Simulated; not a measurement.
The structure below was relaxed with DFT with r2SCAN+rVV10, PAW potentials and a 500 eV plane-wave cutoff, no SOC.

```xyz
9
Lattice="6.7208 -1.7894 0.0000 6.7208 1.7894 0.0000 -2.1923 0.0000 8.2433" Properties=species:S:1:pos:R:3 pbc="T T T"
Sn     9.7585     0.0000     5.5189
Sn     1.4909     0.0000     2.7245
Ti     6.7208     0.0000     0.0000
S      7.4326     0.0000     4.3576
S     12.6677     0.0000     1.4945
S      2.2997     0.0000     7.1639
S     -1.4183     0.0000     6.7488
S      3.8168     0.0000     3.8857
S      8.9497     0.0000     1.0795
```

Task: Find the space group and the Wyckoff positions.

Result: Space group C2/m (No. 12); a = 13.442 Å, b = 3.579 Å, c = 8.530 Å, α = 90.00°, β = 104.89°, γ = 90.00°

```
atom  site  symmetry       x       y       z
----  ----  --------  ------  ------  ------
Sn      4i         m  0.1648  0.0000  0.3305
Ti      2b       2/m  0.0000  0.5000  0.0000
S       4i         m  0.3608  0.0000  0.4714
S       4i         m  0.0280  0.0000  0.8187
S       4i         m  0.1872  0.5000  0.1310
```

These are small ordered cells, not random alloys; other orderings at the same x differ. Stability against distortions was not tested. All final runs are without spin polarisation. The cell was made from TiS2 by this change: x(Sn) = 0.667, 9 atoms, C2/m.
